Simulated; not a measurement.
We look at the energy of the reaction as written. Reaction: 3/2 cell B → cell A. Negative: the products are lower in energy.

Cell A: a sheet of composition As3, 3 atoms, hexagonal cell of 5.13 Å (22.7 Å²), symmetry P6/mmm, 0.0 Å thick under 16 Å of vacuum, in-plane vectors relaxed; planes from bottom to top: As3, all atoms in one plane; a model cell; spin state with PBE: no moments, k-point mesh 12×12×1.
```
CELL_PARAMETERS angstrom
      5.12528     0.00000     0.00000
     -2.56264     4.43862     0.00000
      0.00000     0.00000    16.00000
ATOMIC_POSITIONS crystal
  As 0.50000 0.00000 0.50000
  As 0.00000 0.50000 0.50000
  As 0.50000 0.50000 0.50000
```

Cell B: a layer of As (R-3m), 2 atoms, hexagonal cell of 3.78 Å (12.4 Å²), symmetry P-3m1, 1.3 Å thick under 16 Å of vacuum, in-plane vectors held at the crystal's; planes from bottom to top: As × 2; all atoms within 0.5 Å of the crystal's sites, so no reconstruction; spin state with PBE: run without spin, k-point mesh 9×9×1.
```xyz
2
Lattice="3.7837 0.0000 0.0000 -1.8919 3.2768 0.0000 0.0000 0.0000 17.3239" Properties=species:S:1:pos:R:3 pbc="T T T"
As     0.0000     2.1845     9.3334
As     1.8919     1.0923     7.9905
```

Computed with an electronic-structure code (plane waves, PAW), the program's default PAW set, cutoff 420 eV, 500 eV for r2SCAN. The structures are at rest with PBE+D3(BJ), within the held lattices; other levels are single points on them. Neutral cells; Fermi-Dirac smearing of at most 0.05 eV in the solids, energies taken to zero width. The lattices are those relaxed with PBE+D3(BJ), so at other levels the solids can be strained, which adds to the spread. A dispersion term (D3(BJ), or D4 for r2SCAN) was computed beside these levels and is taken off wherever the name lacks it. No zero-point or thermal terms. The cells' k-point meshes differ in density, so the last digit is unsettled. Cell A has symmetry P6/mmm and got no random move, so less symmetric positions, which may lie lower, weren't tried.

Q: What value does r2SCAN+D4 give?

A: 2.14 eV, for 3/2 cell B → cell A.

Q: List the value at the remaining levels and say how far they part.

A: 
```json
[
 {"Method": "PBE", "value (eV)": "1.81", "less r2SCAN+D4": "-0.33"},
 {"Method": "PBE+D3(BJ)", "value (eV)": "1.93", "less r2SCAN+D4": "-0.21"},
 {"Method": "r2SCAN", "value (eV)": "2.11", "less r2SCAN+D4": "-0.03"}
]
```

The levels span 0.33 eV, from PBE (1.81) to r2SCAN+D4 (2.14).

The program is a code for electronic structure.
